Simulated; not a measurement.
## Response to strain in MoSi2

Consider MoSi2 (space group I4/mmm, No. 139; a = 3.217 Å, c = 7.875 Å; relaxed with 0.1 eV smearing). Axes: x, y, z lie along a, b, c of the conventional cell.

Strains are applied to the cell and any free atomic positions relax; under biaxial strain the out-of-plane vector relaxes too.

Computed with PBE (PAW, no spin-orbit coupling), earlier PAW set.

Candidates:
(a) biaxial strain +3.64 %, plane normal [001], relaxed out of plane
(b) uniaxial strain ε_xx = +1.91 %
(c) uniaxial strain ε_xx = +0.47 %
(d) uniaxial strain ε_xx = +5.48 %

Notes on the quantities. energy relative to the base: free energy F.

### Question
Order them by energy relative to the base, highest first.

### Answer
(a) biaxial strain +3.64 %, plane normal [001], relaxed out of plane (+48 meV/atom), (d) uniaxial strain ε_xx = +5.48 % (+45 meV/atom), (b) uniaxial strain ε_xx = +1.91 % (+5.8 meV/atom), (c) uniaxial strain ε_xx = +0.47 % (+0.4 meV/atom)

Whether these cells are dynamically stable was not tested. The final runs are not spin-polarised.
